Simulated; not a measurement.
## Effective masses and thermopower of CsCl (Fm-3m)

```
CELL_PARAMETERS angstrom
      0.00000     3.44909     3.44909
      3.44909     0.00000     3.44909
      3.44909     3.44909     0.00000
ATOMIC_POSITIONS crystal
  Cs 0.00000 0.00000 0.00000
  Cl 0.50000 0.50000 0.50000
```

Calculation: r2SCAN, rigid bands (plane waves, PAW, scalar-relativistic). Condition of this run: functional r2SCAN on the same cell. How the cell was made: cell and atoms relaxed with PBEsol.

```
Property                                           Result
--------------------------------------------  -----------
band gap                                          5.60 eV
electron conductivity mass (300 K, dilute)        0.42 mₑ
hole conductivity mass (300 K, dilute)             2.5 mₑ
effective density of states N_c (300 K)       6.9e18 cm⁻³
effective density of states N_v (300 K)       2.4e21 cm⁻³
density-of-states mass, electrons                 0.42 mₑ
density-of-states mass, holes                       21 mₑ
Seebeck coefficient, n-type 1e19 cm⁻³, 300 K    -192 μV/K
Seebeck coefficient, p-type 1e19 cm⁻³, 300 K     693 μV/K
```

Rigid bands; masses and Seebeck coefficients take one relaxation time τ for all states and one kind of carrier; polarons and phonon drag are left out. Spin-orbit coupling is left out; where it splits the top of the valence band, N_v and the p-type Seebeck coefficient come out somewhat high without it. Geometry: cell and atoms relaxed with PBEsol.

CsCl (Fm-3m) is not the form stable at room temperature and pressure; it is a metastable, high-pressure, high- or low-temperature or hypothetical form.
